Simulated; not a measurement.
**By hand: formation energy of LaN (Pnma) from the elements**

Consider the formation energy of LaN (Pnma) from the elements. Reaction: La (P6₃/mmc) + 1/2 N2 (gas) → LaN (Pnma). A negative value means that the right-hand side lies lower. The value is per atom of the solid.

LaN (Pnma), 8 atoms in the cell. Conventional cell: a = 10.6271 Å, b = 3.7598 Å, c = 3.7576 Å, α = β = γ = 90.00°. This cell was generated as a trial structure, and its relaxation ended close to rocksalt, the known structure of LaN: b and c are nearly equal, and La sits almost on an fcc lattice. The energy is thus that of slightly distorted rocksalt, not of a distinct Pnma phase.

Method: PAW, neutral cells at 0 K with nuclei at rest, on structures from PBE. The program runs with its default PAW set. A dispersion term (D3(BJ), or D4 for r2SCAN) was computed beside these levels and is taken off wherever the name lacks it. The runs are scalar-relativistic, without spin-orbit coupling.

Total energies of the cells in eV, at zero smearing width. They compare only within one column; the weights balance every element.

```csv
cell,atoms,weight,PBE
LaN (Pnma),8,+1,-26546.60782
La (P6₃/mmc),4,−1,-25000.38286
N2 (gas),2,−2,-768.02626
```

PBE: (-26546.60782) − (-25000.38286) − 2 × (-768.02626) = -10.172 eV; dividing by 8 atoms gives -1.27 eV/atom.

What follows from the PBE value: A formula unit of LaN has 2 atoms, so it forms with -1.2716 × 2 = -2.543 eV, or -245.4 kJ/mol at 96.485 kJ/mol per eV.
